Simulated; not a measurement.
Al (fcc), Σ13 (510) [001] symmetric tilt. One Li atom replaces one Al atom in a bicrystal of 42 atoms (one solute to 42 Å² of one boundary, a high coverage); atoms relaxed, cell held. Energies count from the site farthest from both boundaries, which lies only 4.4 Å away; negative means that the solute is drawn to the site. The cell is neutral. k-points: Γ-centred 3×8×2 mesh; occupations: Fermi-Dirac, 0.10 eV; spin polarisation not allowed. Spin-orbit coupling is left out.

Sites tried, by distance from the nearest boundary plane (Å): 0.16, 0.41, 0.70, 1.55.

Does Li segregate by PBE, and with what energy at each site?

0.16 Å: -0.05 eV; 0.41 Å: 0.08 eV; 0.70 Å: 0.03 eV; 1.55 Å: 0.00 eV. The most favoured site tried binds it by 0.05 eV.
